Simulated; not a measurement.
Structures of equal composition on the (0001) surface of wurtzite CdS (Cd plane on top): 2x2 In adatom at H3; 2x2 In adatom at T4. The slabs share one bottom face, and each structure is named by its start. These are constructed structures in small cells; real faces may alloy, dewet or reconstruct in larger ones, and not all known structures of the face are among them. Slabs of about 14 Å with all that they carry, Fermi-Dirac smearing of 0.025 eV. Bottom of the slabs: H caps. Relaxed from the named starts with such symmetry as they have, on meshes of like density; energies extrapolated to zero smearing; no spin-orbit coupling, no U. Spin-polarised runs, if any, are marked in brackets, and their order is one that fits the cell; the others ran without spin.

Host crystal: wurtzite CdS, with a band gap (PBE, scalar-relativistic without spin-orbit coupling).

Computed with PBE (plane waves to 420 eV, PAW).

Problem. Rank these by energy per 1x1 cell (lowest first), as PBE gives it.

Solution. 2x2 In adatom at T4 (0.000 eV (1 Cd–In, 1 In–S bonds broke) [spin, 0.5 μB a cell], no gap over 0.04 eV on the mesh), 2x2 In adatom at H3 (0.024 eV [spin, 0.8 μB a cell], no gap over 0.04 eV on the mesh)
